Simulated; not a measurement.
# RhSi2 (model structure, started from the C49 type, Cmcm, No. 63, 6 atoms in the cell): properties by level of theory

```json
[
 {"level (code)": "PBE", "equilibrium volume per atom (Å³/atom)": "13.85", "formation enthalpy (eV/atom)": "-0.237"},
 {"level (code)": "PBEsol", "equilibrium volume per atom (Å³/atom)": "13.43", "formation enthalpy (eV/atom)": "-0.325"},
 {"level (code)": "PBE-D3(BJ)", "equilibrium volume per atom (Å³/atom)": "13.32", "formation enthalpy (eV/atom)": "-0.334"}
]
```

The program's density-functional and Hartree–Fock values are scalar-relativistic unless marked +SOC, with PAW data made under PBE.

Static lattice: no zero-point or thermal effects.

A model structure was made by putting elements into a prototype or built by hand; it is no filed structure, need not be a known phase, and can be a saddle point held by its symmetry.

The program is a quantum-chemistry and plane-wave code.
